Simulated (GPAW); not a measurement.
A self-consistent single point of Co3Sn2S2 (R-3m, 7 atoms in the cell) with GPAW.

Method of the run: PBEsol, GPAW PAW datasets PBEsol (made by gpaw-setup) (plane waves; GPAW).

```xyz
7
Lattice="2.6812 1.5480 4.3392 -2.6812 1.5480 4.3392 0.0000 -3.0960 4.3392" Properties=species:S:1:pos:R:3 pbc="T T T"
Co     1.3406     0.7740     2.1696
Co    -1.3406     0.7740     2.1696
Co     0.0000    -1.5480     2.1696
Sn     0.0000     0.0000     6.5087
Sn     0.0000     0.0000     0.0000
S      0.0000     0.0000     9.3665
S      0.0000     0.0000     3.6509
```
Moments meant for the start (each program seeds them in its own way; μB, in the order of the atoms Co Co Co Sn Sn S S): 3.0 3.0 3.0 0.0 0.0 0.0 0.0.

Reference input (self-consistent single point, DFT LDA (Perdew-Wang 92), plane waves, GPAW PAW datasets LDA (gpaw-data 1.0.1)): spinpol = true; mode = pw; ecut = 800 eV; xc = LDA; kpts = 4 4 4; mesh shift (steps) = 0 0 0; occupations.name = fermi-dirac; occupations.width = 0.136 eV; nbands = -15; convergence.forces = 0.001 eV/Å; symmetry.symmorphic = false; symmetry.tolerance = 0.0005. This run's input differs from it in these lines:

```diff
@@ -21,3 +21,3 @@
             mode={'name': 'pw', 'ecut': 800},
-            xc='LDA',
+            xc='PBEsol',
             kpts={'size': (4, 4, 4), 'gamma': True},
```

Its files differ too (potentials: GPAW PAW datasets PBEsol (made by gpaw-setup)).

Output (repeated stretches shortened):

```
     iter     time        total  log10-change:         magmom
                         energy   eigst   dens  force
iter:   1 --:--:--   -47.966445                          +9.0122
iter:   2 --:--:--   -49.006136   -0.63  -1.23           +4.4675
iter:   3 --:--:--   -48.231263   -0.94  -1.27           +1.0588
iter:   4 --:--:--   -49.186291   -1.37  -1.43           +1.0319
iter:   5 --:--:--   -47.634485   -1.43  -1.34           +0.8916
iter:   6 --:--:--   -47.768908   -2.18  -1.99           +0.8589
iter:   7 --:--:--   -47.649919   -2.15  -1.84           +0.7609
iter:   8 --:--:--   -47.620401   -3.26  -2.24           +0.7324
   [... lines left out ...]
iter:  17 --:--:--   -47.618330c  -6.10  -3.93           -0.0010
iter:  18 --:--:--   -47.618285c  -6.82  -4.00           -0.0017
iter:  19 --:--:--   -47.618265c  -7.32  -4.20c          -0.0024
iter:  20 --:--:--   -47.618267c  -7.71c -4.23c          -0.0022
iter:  21 --:--:--   -47.618283c  -8.03c -4.26c -2.38    -0.0022
iter:  22 --:--:--   -47.618286c  -8.37c -4.47c -2.33    -0.0020
iter:  23 --:--:--   -47.618287c  -8.54c -4.52c -2.32    -0.0015
iter:  24 --:--:--   -47.618297c  -7.76c -4.54c -2.06    -0.0004
iter:  25 --:--:--   -47.618295c  -8.21c -4.77c -3.04c   -0.0001
Converged after 25 iterations.

Dipole moment: (-0.000000, -0.000000, -0.000000) |e|*Ang

Total magnetic moment: (0.000000, 0.000000, -0.000135)
Local magnetic moments:
   0 Co ( 0.000000,  0.000000, -0.000054)
   1 Co ( 0.000000,  0.000000, -0.000054)
   2 Co ( 0.000000,  0.000000, -0.000054)
   3 Sn ( 0.000000,  0.000000,  0.000001)
   4 Sn ( 0.000000,  0.000000,  0.000002)
   5 S  ( 0.000000,  0.000000,  0.000001)
   6 S  ( 0.000000,  0.000000,  0.000001)

Energy contributions relative to reference atoms: (reference = -471158.786826)

Kinetic:        +53.582916
Potential:      -42.863877
External:        +0.000000
XC:             -58.071021
Entropy (-ST):   -0.272102
Local:           -0.130262
SIC:             +0.000000
--------------------------
Free energy:    -47.754346
Extrapolated:   -47.618295

   [... lines left out ...]
Fermi level: 9.57530
No gap
   [... lines left out ...]
  1 Co    0.00000    0.00000   -0.00000
  2 Co    0.00000    0.00000   -0.00000
  3 Sn    0.00000    0.00000    0.00000
  4 Sn    0.00000    0.00000    0.00000
  5 S    -0.00000    0.00000   -0.18594
  6 S    -0.00000   -0.00000    0.18594

Stress tensor:
     0.021065     0.000000     0.000000
    -0.000000     0.021065    -0.000000
     0.000000    -0.000000     0.011930
Stress (GPa, Voigt): [ 3.3749  3.3749  1.9113 -0.      0.      0.    ]
```

The run converged in 25 iterations. GPAW prints stress with tension positive. Against the reference run the pressure goes from -6.87 to -2.89 GPa and the largest force, on the S atoms, keeps nearly the same size (0.181 to 0.186 eV/Å) but reverses its direction.

The starting cell comes from a database of computed structures (which also holds hypothetical and non-ambient phases and stackings), without a prior relaxation at this level. The starting moments vanished: the run ended non-magnetic, which need not be the lowest state.

Cost on one core of a shared machine: roughly 4 min.
